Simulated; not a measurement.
Worked example: self-consistent single point of As (R-3m, 2 atoms in the cell) in the unnamed code.

Computed with PBE (plane waves, PAW; the unnamed code).

```
CELL_PARAMETERS angstrom
      3.69877    -1.88940     0.00000
      3.69877     1.88940     0.00000
      2.73362     0.00000     3.12698
ATOMIC_POSITIONS crystal
  As 0.23172 0.23172 0.23172
  As 0.77300 0.77300 0.77300
```

Reference input (self-consistent single point, DFT, PBE, plane waves, default PAW files): basis.ecutwfc = 420 eV; kpoints.mp_grid.grid = 11 11 11; hamiltonian.xc = pbe; hamiltonian.pseudopotentials = {kind: paw} (the program's default PAW files); scf.occupations.method = fermi_dirac; scf.occupations.width = 0.1 eV. This run's input differs from it in these lines:

Unnamed-code input:
```diff
@@ -12,3 +12,3 @@
 kpoints:
-  mp_grid: { grid: [11, 11, 11] }
+  mp_grid: { grid: [8, 8, 8] }
 hamiltonian:
@@ -17,3 +17,3 @@
 scf:
-  occupations: { method: fermi_dirac, width: 0.1 eV }
+  occupations: { method: tetrahedron }
 output:
```

Output (repeated stretches shortened):

```
SCF iter   1: F=—  HF=-9712.269154 eV  |F-HF|=—  |Δ(HF+E_count)|=         —  Δρ=1.52e-3  dr2=7.66e-4  ethr=1.77e-3  ⟨swp⟩=6.0  Hψ=5601  notcnv=0
all-band conjugate gradients solve this SCF's bands
preconditioner: auto → Kerker (q_TF=auto, 2.562 Å⁻¹)
SCF iter   2: F=—  HF=-9712.269407 eV  |F-HF|=—  |Δ(HF+E_count)|=   2.53e-4  Δρ=8.80e-4  dr2=2.27e-4  ethr=2.55e-6  ⟨swp⟩=2.2  Hψ=3001  notcnv=0
SCF iter   3: F=—  HF=-9712.269529 eV  |F-HF|=—  |Δ(HF+E_count)|=   1.23e-4  Δρ=3.26e-4  dr2=4.37e-5  ethr=7.56e-7  ⟨swp⟩=2.0  Hψ=2470  notcnv=0
   [... lines left out ...]
SCF iter   6: F=—  HF=-9712.269543 eV  |F-HF|=—  |Δ(HF+E_count)|=   6.34e-7  Δρ=1.43e-5  dr2=1.18e-7  ethr=2.33e-9  ⟨swp⟩=2.1  Hψ=2475  notcnv=0
SCF iter   7: F=-9712.269542 eV  HF=-9712.269542 eV  |F-HF|=9.26e-9  |Δ(HF+E_count)|=   7.46e-8  Δρ=4.47e-6  dr2=9.73e-9  ethr=3.33e-10  ⟨swp⟩=4.0  Hψ=3849  notcnv=0
the band table was not solved further: it holds the bands as the self-consistency loop left them (on a frozen-density pass, as that pass's own solve left …
SCF 1 converged in 7 iterations: F = -9712.269542 eV  dr2 = 9.73e-9
Stability not checked (fill_not_monotonic)
Free energy (F): -9712.269542 eV
Internal energy: -9712.269542 eV  (E = F + TS)
E sigma→0 (E₀):  -9712.269542 eV
Fermi energy:    10.531013 eV
--- Forces (eV/Å), atoms counted from 1 ---
  atom   1  As    -0.29717646     0.00000000    -0.09172348
  atom   2  As     0.29717646     0.00000000     0.09172348
--- Stress (GPa, compression-positive) ---
       -0.082901       0.000000      -0.530513
        0.000000       1.635916       0.000000
       -0.530513       0.000000       1.472173
  P = ⅓ Tr σ = 1.0084 GPa (10.084 kbar)
  The stress holds the Pulay correction. Without it, at fixed plane waves, as pw.x and ABINIT print it: P = 0.9862 GPa
```

The run converged in 7 iterations. Against the reference run the free energy drops by 1.0 meV/atom, the pressure goes from 0.86 to 1.01 GPa and the largest force goes from 0.254 to 0.311 eV/Å. Mesh and occupations changed together, so these shifts can't be put down to either alone. With partly filled bands, as here, forces and stress under the tetrahedron method need not agree with the energy; a smearing scheme is preferable for them.

The starting cell has typed, rounded lattice constants, without a prior relaxation at this level. Its lattice was rescaled by up to half a per cent. One atom was moved a little off its site on purpose. The unnamed code's pressure includes its estimate of the finite-basis (Pulay) stress.
